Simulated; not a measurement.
Phosphorus replaces one silicon atom in the open-framework allotrope Si24 (not diamond silicon), on a different kind of site in each cell. We look at the energy of configuration A over configuration B. The value is E(A) − E(B).

Cell A: a cell of composition Si71P, 2.17 g/cm³, lattice held at the given values, so it may be under stress; spin state with PBE: no moments, k-point mesh 2×2×2.
```xyz
72
Lattice="11.4597 0.0000 0.0000 0.0000 10.6980 0.0000 0.0000 0.0000 12.6260" Properties=species:S:1:pos:R:3 pbc="T T T"
Si    -0.0173     2.5853     5.6343
Si     1.9100     2.7427     6.9806
Si     1.9100     2.7552    11.8824
Si     0.0092     2.5930     0.6645
P      1.9100     0.7535     8.2532
Si     0.0009     4.5741     4.3401
Si     0.0043     4.5706     1.9803
Si     1.9100     0.7432    10.6002
Si     0.0102     0.3054     5.1672
Si     1.9100     5.0284     7.4958
Si     1.9100     5.0489    11.4776
Si     0.0122     0.3027     1.1093
Si     1.9100     7.9331     5.6205
Si     0.0225     8.1036     7.0282
Si    -0.0022     8.0945    11.9287
Si     1.9100     7.9419     0.6868
Si    -0.0042     6.1080     8.3066
Si     1.9100     9.9240     4.3250
Si     1.9100     9.9316     1.9693
Si    -0.0071     6.1070    10.6520
Si     1.9100     5.6294     5.1913
Si    -0.0122    10.4070     7.4666
Si    -0.0086    10.3747    11.4308
Si     1.9100     5.6517     1.1484
Si     3.8372     2.5853     5.6343
Si     5.7424     2.7581     7.0124
Si     5.7387     2.7514    11.9357
Si     3.8107     2.5930     0.6645
Si     5.7382     0.7839     8.3038
Si     3.8190     4.5741     4.3401
Si     3.8156     4.5706     1.9803
Si     5.7444     0.7675    10.6467
Si     3.8097     0.3054     5.1672
Si     5.7318     5.0477     7.4576
Si     5.7348     5.0395    11.4892
Si     3.8077     0.3027     1.1093
Si     5.7165     7.9657     5.6390
Si     3.7974     8.1036     7.0282
Si     3.8221     8.0945    11.9287
Si     5.7257     7.9464     0.7010
Si     3.8241     6.1080     8.3066
Si     5.7261     9.9451     4.3382
Si     5.7187     9.9415     1.9784
Si     3.8270     6.1070    10.6520
Si     5.7199     5.6713     5.1716
Si     3.8321    10.4070     7.4666
Si     3.8285    10.3747    11.4308
Si     5.7257     5.6549     1.1552
Si     7.6398     2.6099     5.6204
Si     9.5372     2.7581     7.0124
Si     9.5409     2.7514    11.9357
Si     7.6398     2.5978     0.7076
Si     9.5414     0.7839     8.3038
Si     7.6398     4.6084     4.3441
Si     7.6398     4.5913     1.9914
Si     9.5352     0.7675    10.6467
Si     7.6398     0.3197     5.1647
Si     9.5478     5.0477     7.4576
Si     9.5448     5.0395    11.4892
Si     7.6398     0.3069     1.1551
Si     9.5631     7.9657     5.6390
Si     7.6398     8.1060     7.0113
Si     7.6398     8.0959    11.9445
Si     9.5539     7.9464     0.7010
Si     7.6398     6.1174     8.2987
Si     9.5535     9.9451     4.3382
Si     9.5609     9.9415     1.9784
Si     7.6398     6.1140    10.6507
Si     9.5597     5.6713     5.1716
Si     7.6398    10.3966     7.4532
Si     7.6398    10.3832    11.4887
Si     9.5539     5.6549     1.1552
```

Cell B: a cell of composition Si71P, 2.17 g/cm³, lattice held at the given values, so it may be under stress; spin state with PBE: no moments, k-point mesh 2×2×2.
```yaml
crystal:
  lattice:
    - [11.45970, 0.00000, 0.00000]
    - [0.00000, 10.69800, 0.00000]
    - [0.00000, 0.00000, 12.62600]
  atoms:
    - { symbol: P, position: [0.00000, 0.24231, 0.44871] }
    - { symbol: Si, position: [0.16796, 0.25716, 0.55253] }
    - { symbol: Si, position: [0.16694, 0.25735, 0.94514] }
    - { symbol: Si, position: [0.00000, 0.24187, 0.05451] }
    - { symbol: Si, position: [0.16710, 0.07216, 0.65595] }
    - { symbol: Si, position: [0.00000, 0.42698, 0.34655] }
    - { symbol: Si, position: [0.00000, 0.42541, 0.15908] }
    - { symbol: Si, position: [0.16684, 0.07224, 0.84230] }
    - { symbol: Si, position: [0.00000, 0.02931, 0.41381] }
    - { symbol: Si, position: [0.16576, 0.47162, 0.58966] }
    - { symbol: Si, position: [0.16620, 0.47149, 0.91083] }
    - { symbol: Si, position: [0.00000, 0.02800, 0.08913] }
    - { symbol: Si, position: [0.16520, 0.74400, 0.44432] }
    - { symbol: Si, position: [0.00000, 0.75737, 0.55518] }
    - { symbol: Si, position: [0.00000, 0.75740, 0.94522] }
    - { symbol: Si, position: [0.16633, 0.74243, 0.05581] }
    - { symbol: Si, position: [0.00000, 0.57144, 0.65725] }
    - { symbol: Si, position: [0.16675, 0.93191, 0.34308] }
    - { symbol: Si, position: [0.16642, 0.92929, 0.15668] }
    - { symbol: Si, position: [0.00000, 0.57128, 0.84372] }
    - { symbol: Si, position: [0.16769, 0.52852, 0.40877] }
    - { symbol: Si, position: [0.00000, 0.97104, 0.59421] }
    - { symbol: Si, position: [0.00000, 0.97098, 0.90734] }
    - { symbol: Si, position: [0.16611, 0.52848, 0.09297] }
    - { symbol: Si, position: [0.33451, 0.24298, 0.44376] }
    - { symbol: Si, position: [0.50000, 0.25664, 0.55540] }
    - { symbol: Si, position: [0.50000, 0.25681, 0.94446] }
    - { symbol: Si, position: [0.33366, 0.24284, 0.05491] }
    - { symbol: Si, position: [0.50000, 0.07073, 0.65634] }
    - { symbol: Si, position: [0.33420, 0.42889, 0.34292] }
    - { symbol: Si, position: [0.33378, 0.42860, 0.15690] }
    - { symbol: Si, position: [0.50000, 0.07083, 0.84253] }
    - { symbol: Si, position: [0.33444, 0.02901, 0.40913] }
    - { symbol: Si, position: [0.50000, 0.47058, 0.59062] }
    - { symbol: Si, position: [0.50000, 0.47099, 0.90907] }
    - { symbol: Si, position: [0.33324, 0.02877, 0.09007] }
    - { symbol: Si, position: [0.50000, 0.74295, 0.44546] }
    - { symbol: Si, position: [0.33232, 0.75673, 0.55455] }
    - { symbol: Si, position: [0.33276, 0.75695, 0.94506] }
    - { symbol: Si, position: [0.50000, 0.74290, 0.05441] }
    - { symbol: Si, position: [0.33299, 0.57011, 0.65670] }
    - { symbol: Si, position: [0.50000, 0.92800, 0.34243] }
    - { symbol: Si, position: [0.50000, 0.92865, 0.15623] }
    - { symbol: Si, position: [0.33278, 0.57084, 0.84338] }
    - { symbol: Si, position: [0.50000, 0.52899, 0.40954] }
    - { symbol: Si, position: [0.33322, 0.97142, 0.59027] }
    - { symbol: Si, position: [0.33305, 0.97088, 0.90845] }
    - { symbol: Si, position: [0.50000, 0.52915, 0.09051] }
    - { symbol: Si, position: [0.66549, 0.24298, 0.44376] }
    - { symbol: Si, position: [0.83204, 0.25716, 0.55253] }
    - { symbol: Si, position: [0.83306, 0.25735, 0.94514] }
    - { symbol: Si, position: [0.66634, 0.24284, 0.05491] }
    - { symbol: Si, position: [0.83290, 0.07216, 0.65595] }
    - { symbol: Si, position: [0.66580, 0.42889, 0.34292] }
    - { symbol: Si, position: [0.66622, 0.42860, 0.15690] }
    - { symbol: Si, position: [0.83316, 0.07224, 0.84230] }
    - { symbol: Si, position: [0.66556, 0.02901, 0.40913] }
    - { symbol: Si, position: [0.83424, 0.47162, 0.58966] }
    - { symbol: Si, position: [0.83380, 0.47149, 0.91083] }
    - { symbol: Si, position: [0.66676, 0.02877, 0.09007] }
    - { symbol: Si, position: [0.83480, 0.74400, 0.44432] }
    - { symbol: Si, position: [0.66768, 0.75673, 0.55455] }
    - { symbol: Si, position: [0.66724, 0.75695, 0.94506] }
    - { symbol: Si, position: [0.83367, 0.74243, 0.05581] }
    - { symbol: Si, position: [0.66701, 0.57011, 0.65670] }
    - { symbol: Si, position: [0.83325, 0.93191, 0.34308] }
    - { symbol: Si, position: [0.83358, 0.92929, 0.15668] }
    - { symbol: Si, position: [0.66722, 0.57084, 0.84338] }
    - { symbol: Si, position: [0.83231, 0.52852, 0.40877] }
    - { symbol: Si, position: [0.66678, 0.97142, 0.59027] }
    - { symbol: Si, position: [0.66695, 0.97088, 0.90845] }
    - { symbol: Si, position: [0.83389, 0.52848, 0.09297] }
```

Plane-wave PAW calculations with the program, its default PAW set, cutoff 420 eV, 500 eV for r2SCAN. The structures are at rest with PBE, within the held lattices; other levels are single points on them. Neutral cells; Fermi-Dirac smearing of at most 0.05 eV in the solids, energies taken to zero width. The lattices are those relaxed with PBE or held as stated, so at other levels the solids can be strained, which adds to the spread. Larger cells are relaxed from a start prepared with the learned potential CHGNet, on a coarser mesh till forces fall under 0.03 eV/Å, which some starts already meet. A dispersion term (D3(BJ), or D4 for r2SCAN) was computed beside these levels and is taken off wherever the name lacks it. The PAW files were made for PBE and serve at the other functionals too. Space groups of crystals are read within 0.01 Å. Static lattices, no vibrational contributions. No structure search was made; lower ones may exist. No correction for cell size. Cell A has symmetry Pm within 0.02 Å and got no random move, so less symmetric positions, which may lie lower, weren't tried. Cell B has symmetry Pm within 0.02 Å and got no random move, so less symmetric positions, which may lie lower, weren't tried.

**Question.** Give the value at the level PBE.

**Answer.** 0.11 eV for A less B, so B lies lower.

**Question.** How does the value move with the functional?

**Answer.** 
```
Functional  value (eV)  less PBE
----------  ----------  --------
r2SCAN            0.13      0.02
```

The levels shown span only 0.02 eV, too little to tell them apart.
